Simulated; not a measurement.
Given:

```
AgBr
1.0
    0.00000     2.88615     2.88615
    2.88615     0.00000     2.88615
    2.88615     2.88615     0.00000
Ag Br
1 1
Direct
  0.00000   0.00000   0.00000
  0.50000   0.50000   0.50000
```

No spin polarisation.

The values are results of r2SCAN (PAW, scalar-relativistic without spin-orbit coupling), not measurements. k-mesh 10×10×10 (Γ-centred); smearing 0.05 eV (Fermi–Dirac).

Problem. Predict the smallest direct gap, electron mass, gap character and band gap.

Solution. 
- Smallest direct gap = 3.23 eV
- Electron mass = 0.22 mₑ (at Γ)
- Gap character = indirect, L → Γ
- Band gap = 1.29 eV

Load acts through the strain it causes; cell and atoms are relaxed under it. Masses are band curvatures over ±0.01 Å⁻¹ around the edge. Whether these cells are dynamically stable was not tested. The cell was made from AgBr in the rock salt structure (space group Fm-3m, No. 225) by this change: pressure 0.3 GPa.
